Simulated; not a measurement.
For Hf₂B (model structure, started from the Ca2N type, R-3m, No. 166, 3 atoms in the cell), PBEsol (plane waves, PAW) gives:

- lattice parameter a: 3.382 Å
- c axis length: 15.666 Å
- bulk modulus B0: 116 GPa
- cohesive energy: 7.26 eV/atom

Problem. What does r²SCAN (PAW) give for the same quantities?

Solution. 
- lattice constant a: 3.411 Å (increases by 0.9 %)
- lattice parameter c: 15.832 Å (grows by 1.1 %)
- bulk modulus: 116 GPa (stays essentially unchanged)
- cohesive energy: 6.69 eV/atom (drops by 0.57 eV/atom)

Changes are worked out from the printed values.

Unless a cell is named, each level is at its own relaxed cell (PBEsol 17.24, r²SCAN 17.73 Å³/atom).

Levels without +SOC leave out spin–orbit coupling, which shifts energies and cells of such heavy elements.

Caveats: the bulk modulus is −V dP/dV from two relaxed cells at ±2 % in volume (PBEsol, r²SCAN). The program's density-functional and Hartree–Fock values are scalar-relativistic unless marked +SOC, with PAW data made under PBE.

A model structure was made by putting elements into a prototype or built by hand; it is no filed structure, need not be a known phase, and can be a saddle point held by its symmetry.
